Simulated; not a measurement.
Start of a relaxation of (Ga,In)As alloy cell GaIn7As8 (zinc blende start), prepared with a machine-learned potential:

```
CELL_PARAMETERS angstrom
      0.00000     6.13788     6.13788
      6.13788     0.00000     6.13788
      6.13788     6.13788     0.00000
ATOMIC_POSITIONS crystal
  In 0.00000 0.00000 0.00000
  In 0.99790 0.99790 0.50210
  In 0.99790 0.50210 0.99790
  In 0.99790 0.50210 0.50210
  In 0.50210 0.99790 0.99790
  In 0.50210 0.99790 0.50210
  In 0.50210 0.50210 0.99790
  Ga 0.50000 0.50000 0.50000
  As 0.12511 0.12511 0.12511
  As 0.12511 0.12511 0.62468
  As 0.12511 0.62468 0.12511
  As 0.14327 0.61891 0.61891
  As 0.62468 0.12511 0.12511
  As 0.61891 0.14327 0.61891
  As 0.61891 0.61891 0.14327
  As 0.61891 0.61891 0.61891
```

Method: PBE (plane waves to 420 eV, PAW). No spin–orbit coupling. Its k-point mesh 4×4×4, Fermi–Dirac width 0.01 eV.

Held fixed: nothing of the cell; free forces relaxed under 0.03 eV/Å.

What does it relax into, and how much energy is released?

The energy falls by 0.022 eV, and the end has space group F-43m, which the start had and the run cannot lower.

```
CELL_PARAMETERS angstrom
      0.00000     6.13320     6.13320
      6.13320     0.00000     6.13320
      6.13320     6.13320     0.00000
ATOMIC_POSITIONS crystal
  In 0.00000 0.00000 0.00000
  In 0.99968 0.99968 0.50032
  In 0.99968 0.50032 0.99968
  In 0.99968 0.50032 0.50032
  In 0.50032 0.99968 0.99968
  In 0.50032 0.99968 0.50032
  In 0.50032 0.50032 0.99968
  Ga 0.50000 0.50000 0.50000
  As 0.12496 0.12496 0.12496
  As 0.12496 0.12496 0.62512
  As 0.12496 0.62512 0.12496
  As 0.13993 0.62002 0.62002
  As 0.62512 0.12496 0.12496
  As 0.62002 0.13993 0.62002
  As 0.62002 0.62002 0.13993
  As 0.62002 0.62002 0.62002
```
